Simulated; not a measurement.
# Be2C: response to strain

Take Be2C (space group Fm-3m, No. 225) as the base.

```
CELL_PARAMETERS angstrom
      0.00000     2.16425     2.16425
      2.16425     0.00000     2.16425
      2.16425     2.16425     0.00000
ATOMIC_POSITIONS crystal
  Be 0.25000 0.25000 0.25000
  Be 0.75000 0.75000 0.75000
  C  0.00000 0.00000 0.00000
```

Cartesian axes are those of the cell as printed.

Strains are applied to the cell and any free atomic positions relax; under biaxial strain the out-of-plane vector relaxes too.

Method: PBE/PAW, scalar-relativistic without spin-orbit coupling.

Notes on the quantities. pressure: mean of the normal stresses, compression positive.

```csv
case,pressure,band gap,out-of-plane strain,smallest direct gap
base,-0.1 kbar,1.17 eV,–,4.14 eV
"biaxial strain −1.67 %, plane normal [111], relaxed out of plane",62.5 kbar,1.15 eV,+0.49 %,3.80 eV
"biaxial strain −1.25 %, plane normal [111], relaxed out of plane",45.9 kbar,1.16 eV,?,3.90 eV
"biaxial strain −0.83 %, plane normal [111], relaxed out of plane",29.9 kbar,1.16 eV,+0.24 %,3.99 eV
"biaxial strain −0.42 %, plane normal [111], relaxed out of plane",14.8 kbar,1.17 eV,+0.12 %,4.06 eV
"biaxial strain +0.42 %, plane normal [111], relaxed out of plane",-14.3 kbar,1.16 eV,-0.12 %,4.07 eV
"biaxial strain +0.83 %, plane normal [111], relaxed out of plane",-27.7 kbar,1.14 eV,-0.23 %,4.02 eV
"biaxial strain +1.67 %, plane normal [111], relaxed out of plane",-53.7 kbar,1.12 eV,?,3.91 eV
"biaxial strain +2.08 %, plane normal [111], relaxed out of plane",-65.6 kbar,1.10 eV,?,3.86 eV
"biaxial strain +2.50 %, plane normal [111], relaxed out of plane",-77.4 kbar,1.09 eV,?,3.81 eV
```

**Question.** Some entries are withheld; estimate them.

**Answer.** 
- biaxial strain −1.25 %, plane normal [111], relaxed out of plane, out-of-plane strain: +0.36 %
- biaxial strain +1.67 %, plane normal [111], relaxed out of plane, out-of-plane strain: -0.45 %
- biaxial strain +2.08 %, plane normal [111], relaxed out of plane, out-of-plane strain: -0.55 %
- biaxial strain +2.50 %, plane normal [111], relaxed out of plane, out-of-plane strain: -0.66 %

Gaps are read on the SCF mesh and a high-symmetry path. No phonon test of stability was made.
